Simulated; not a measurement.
# F on the 1x1 (110) surface of 3C silicon carbide (cut with top plane C + Si), one in a 2x2 cell, started at the site 'over C at depth 1.5 Å'

Calculation: PBE (plane waves to 420 eV, PAW).

Set-up: 49 atoms, 7.7 Å thick at the start under the adsorbate (thin: gaps and levels are the slab's own); mesh 3x3x1; 0.01 eV smearing; dipole correction on; 24 atoms held, the rest relaxed; held to the start's symmetry, so lower structures may exist; spin-polarised, ending with about 1.0 μB a cell; orders that need a larger cell were not tried, no spin-orbit, no U, no dispersion correction. At the end it is bonded to Si. In PBE it is, or lies within 0.03 eV of, the lowest of the starts that converged.

- adsorption energy against ½ F2(g) = -4.14 eV
- change of the step from the bottom to the top vacuum level, against the clean slab = 0.31 eV
- energy released by relaxation = 1.36 eV
- height of the binding atom over the mean of the host atoms within 0.3 Å of the top one = 1.484 Å
- magnetic moment of the cell = 1.00 μB
- nearest host atoms of the binding atom = Si at 1.61 Å, C at 2.82 Å, C at 2.82 Å
- largest move of a host atom = 0.34 Å
- cost = very roughly 13 core-minutes

A negative adsorption energy means that the adsorbate is more stable on the surface than in its reference.
